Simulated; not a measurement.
# TeO2 (P4₁2₁2, No. 92)

Method: LDA (plane waves, PAW).

Settings: plane-wave cutoff 520 eV, 8×8×6 k mesh (along the axes of the cell as run), Fermi–Dirac smearing 0.01 eV, scalar-relativistic PAW data made under PBE.

Cell (relaxed at this level):

```
CELL_PARAMETERS angstrom
      4.74384     0.00000     0.00000
      0.00000     4.74384     0.00000
      0.00000     0.00000     7.37262
ATOMIC_POSITIONS crystal
  Te 0.51301 0.48699 0.75000
  Te 0.98699 0.98699 0.50000
  Te 0.48699 0.51301 0.25000
  Te 0.01301 0.01301 0.00000
  O  0.24818 0.13965 0.80640
  O  0.36035 0.74818 0.05640
  O  0.75182 0.86035 0.30640
  O  0.63965 0.25182 0.55640
  O  0.74818 0.36035 0.94360
  O  0.86035 0.75182 0.69360
  O  0.25182 0.63965 0.44360
  O  0.13965 0.24818 0.19360
```

```yaml
band_gap: 2.93 eV (on the SCF k mesh)
direct gap at Γ: 3.70 eV
bulk_modulus: 56.8 GPa
```

Note: the bulk modulus is −V dP/dV from two relaxed cells at ±2 % in volume; the volume lies 6 % below that of the published cell.

Spin–orbit coupling is not included.

The computed numbers hold no vibrational or temperature effects.
